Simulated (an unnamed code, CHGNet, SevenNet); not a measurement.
C axis length of MoS₂ (R3m, No. 160; start mp-1434; the known 3R polytype, with van der Waals gaps between its layers along c) at several levels of theory

No measured value is used here.

```tsv
level (code)	value (Å)
CHGNet-r²SCAN (CHGNet)	19.570
SevenNet-0 (SevenNet)	21.398
SevenNet-l3i5 (SevenNet)	[?]
LDA (unnamed code)	17.976
PBE-D3(BJ) (unnamed code)	17.992
r²SCAN+rVV10 (unnamed code)	[?]
```

**Question.** Complete the blanks.

**Answer.** 
- SevenNet-l3i5 (SevenNet), value (Å): 22.706
- r²SCAN+rVV10 (unnamed code), value (Å): 18.588

CHGNet-r²SCAN, SevenNet-0, SevenNet-l3i5, LDA, PBE-D3(BJ), r²SCAN+rVV10: the relaxation could not lower the start's symmetry, so the cell can be a saddle point above a distorted one. Cutoffs differ between the levels. The unnamed code's density-functional and Hartree–Fock values are scalar-relativistic unless marked +SOC, with PAW data made under PBE.

Machine-learned potentials (CHGNet-r²SCAN, SevenNet-0, SevenNet-l3i5) are trained on DFT data, which may include these solids.

A start named mp-… is a Materials Project structure.
